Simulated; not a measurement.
ZnGeP2, response to strain

The reference is ZnGeP2 in the chalcopyrite structure (space group I-42d, No. 122; a = 5.500 Å, c = 10.845 Å).

Strains are applied to the cell and any free atomic positions relax.

Method: PBE, without spin-orbit coupling.

Notes on the quantities. energy relative to the base: free energy F.

| isotropic strain (%) | energy relative to the base (meV/atom) |
|---|---|
| 0 | 0.0 |
| 0.75 | 2.3 |
| 1.5 | ? |
| 2.25 | 20.0 |
| 3 | 34.6 |

### Question
Fit ΔE = Aε² + Bε³ (ε in %) to the rows shown and predict the withheld row.

### Answer
Least squares on the printed values gives A = 4.26 and B = -0.14 meV/atom (largest residual 0.0 meV/atom); this predicts 9.1 meV/atom, and the run gives 9.1 meV/atom, in agreement.

Stability against distortions was not tested.
